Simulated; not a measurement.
## Hypothetical rock salt ZnSe: response to strain

Start from ZnSe in the rock salt structure (space group Fm-3m, No. 225; a hypothetical phase, not in the database extracts checked; relaxed with 0.1 eV smearing).

```xyz
2
Lattice="0.0000 2.6355 2.6355 2.6355 0.0000 2.6355 2.6355 2.6355 0.0000" Properties=species:S:1:pos:R:3 pbc="T T T"
Zn     0.0000     0.0000     0.0000
Se     2.6355     2.6355     2.6355
```

Cartesian axes are those of the cell as printed.

Strains are applied to the cell and any free atomic positions relax.

The values are results of PBEsol (PAW; 420 eV plane waves; no spin-orbit coupling), not measurements.

Candidates:
(a) uniaxial strain ε_yy = +1.13 %
(b) isotropic strain −0.61 %
(c) tensor shear ε_yz = −1.70 %

Notes on the quantities. energy relative to the base: free energy F.

### Question
Order them by energy relative to the base, highest first.

### Answer
(c) tensor shear ε_yz = −1.70 % (+2.5 meV/atom), (b) isotropic strain −0.61 % (+1.6 meV/atom), (a) uniaxial strain ε_yy = +1.13 % (+1.0 meV/atom)

Whether these cells are dynamically stable was not tested. The base started in Pnma and relaxed to Fm-3m at this level. All final runs are without spin polarisation.
